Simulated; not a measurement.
Response to strain in TiB2

Consider TiB$_{2}$ (space group P6/mmm, No. 191; a = 3.0324 Å, c = 3.2238 Å; relaxed with 0.1 eV smearing). Axes: x lies along a and z along c of the hexagonal cell.

Strains are applied to the cell and any free atomic positions relax.

The values are results of PBE (PAW, no SOC), not measurements.

Notes on the quantities. energy relative to the base: free energy F; pressure: mean of the normal stresses, compression positive.

| case | energy relative to the base | pressure | volume per atom |
|---|---|---|---|
| base | 0 meV/atom | 0.0 GPa | 8.56 Å³ |
| tensor shear ε_xz = +1.43 % | +5.6 meV/atom | 0.3 GPa | 8.56 Å³ |
| tensor shear ε_xz = +1.71 % | +8.1 meV/atom | 0.4 GPa | 8.56 Å³ |
| tensor shear ε_xz = +0.57 % | +0.9 meV/atom | 0.0 GPa | 8.56 Å³ |
| tensor shear ε_xz = +2.00 % | +11 meV/atom | 0.5 GPa | 8.55 Å³ |
| tensor shear ε_xz = +1.14 % | ___ | ___ | 8.56 Å³ |
| tensor shear ε_xz = +0.29 % | +0.2 meV/atom | 0.0 GPa | 8.56 Å³ |
| tensor shear ε_xz = +0.86 % | +2.0 meV/atom | 0.1 GPa | 8.56 Å³ |

Complete the table.


- tensor shear ε_xz = +1.14 %, energy relative to the base: +3.6 meV/atom
- tensor shear ε_xz = +1.14 %, pressure: 0.2 GPa

Stability against distortions was not tested. All final runs are without spin polarisation.
